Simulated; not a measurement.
The starting structures come from a database of crystals and need not be the phases stable at ambient conditions.

 Where the default PAW files enter, the runs use the earlier of the program's two default sets.

By LDA, the system below comes out a metal.

Given:

```
InSb
1.0
    3.27275     0.00000     0.00000
    0.00000     5.88948     0.00000
    1.63637    -2.94474     2.94474
In Sb
1 1
Direct
  0.25000   0.50000   0.00000
  0.00000   0.00000   0.00000
```

Space group of this cell: I-4m2. The cell is taken as given; by LDA its mean pressure is -4.2 GPa.

The current flows along the normal of the first two printed cell vectors, the (100) plane of the conventional cell. No spin-orbit coupling; the value is a mean over 0.1 eV about the Fermi level.

**Question.** Estimate the ballistic conductance per area that LDA run with an electronic-structure code returns for this system.

**Answer.** 0.60 × 10¹⁵ S/m² for both spins.
